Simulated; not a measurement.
Start from MgO in the rock salt structure (space group Fm-3m, No. 225; a = 4.204 Å). Axes: x, y, z lie along the cube axes.

The values are results of r2SCAN (PAW; 500 eV plane waves; no spin-orbit coupling), not measurements.

Strains are applied to the cell and any free atomic positions relax; under biaxial strain the out-of-plane vector relaxes too.

One change was made to it. Results:

```tsv
quantity	base	after
band gap	5.68 eV	5.92 eV
```

**Question.** Which of these changes matches the shift of the band gap?
A) biaxial strain −1.50 %, plane normal [001], relaxed out of plane
B) biaxial strain −2.00 %, plane normal [001], relaxed out of plane
C) biaxial strain −3.00 %, plane normal [001], relaxed out of plane
D) biaxial strain −1.00 %, plane normal [001], relaxed out of plane

**Answer.** B, biaxial strain −2.00 %, plane normal [001], relaxed out of plane. For comparison, the band gap in the other runs: biaxial strain −1.00 %, plane normal [001], relaxed out of plane gives 5.80 eV; biaxial strain −1.50 %, plane normal [001], relaxed out of plane gives 5.86 eV; biaxial strain −3.00 %, plane normal [001], relaxed out of plane gives 6.04 eV.

Whether these cells are dynamically stable was not tested.
